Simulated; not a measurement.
Starting structure for I on the 1x1 (110) surface of bcc W, one in a 1x1 cell, started at the site 'top W'.

```xyz
5
Lattice="2.7577 0.0000 0.0000 -0.9192 2.6000 0.0000 0.0000 0.0000 26.0000" Properties=species:S:1:pos:R:3 pbc="T T T"
W      0.9192     1.3000     9.6951
W      0.0000     0.0000    11.8698
W      0.9192     1.3000    14.1302
W      0.0000     0.0000    16.3049
I      1.8385     2.6000    19.4049
```

Level of theory: PBE (plane waves to 420 eV, PAW).

Slab: 5 atoms, 6.6 Å thick at the start under the adsorbate (thin: gaps and levels are the slab's own); k 12x12x1, smearing 0.1 eV, dipole-corrected; 2 atoms held, the rest relaxed; start symmetry kept, larger cells not searched; no spin, no spin-orbit, no U, no dispersion correction. Held atoms (counted from 1): 1, 2.

Question: Which atoms move most when this structure relaxes, how far, and what energy is gained?

Answer: the energy falls by 0.026 eV. At the end it is bonded to W. In PBE it is, or lies within 0.03 eV of, the lowest of the starts that converged. Moves over a fifth of the largest (Å, atoms counted from 1):

```csv
atom,Δx,Δy,Δz
I5,0.00,0.00,-0.19
```

Path of the relaxation:

```
step  E − E_final (eV)  largest force component (eV/Å)
----  ----------------  ------------------------------
1                0.026                           0.217
2                0.011                           0.327
3                0.001                           0.072
4                0.000                           0.006
```
